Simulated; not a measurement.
```yaml
crystal:
  lattice:
    - [0.00000, 1.76952, 1.76952]
    - [1.76952, 0.00000, 1.76952]
    - [1.76952, 1.76952, 0.00000]
  atoms:
    - { symbol: N, position: [0.25000, 0.25000, 0.25000] }
    - { symbol: B, position: [0.00000, 0.00000, 0.00000] }
```

Dynamical quadrupoles are not included, which affects long acoustic waves in this non-centrosymmetric crystal. The pressure is 15 GPa. The structure is held there; whether it is the stable one at that pressure was not tested.

Question: What linear thermal expansion coefficient does the quasi-harmonic free energy on LDA give at 750 K, and what isobaric heat capacity per mole of formula units and Grüneisen parameter?

Answer: α = 4.1 × 10⁻⁶ K⁻¹; C_P = 39.5 J/(mol K); γ = 0.94. Whether this phase is the stable one at each condition was not tested.
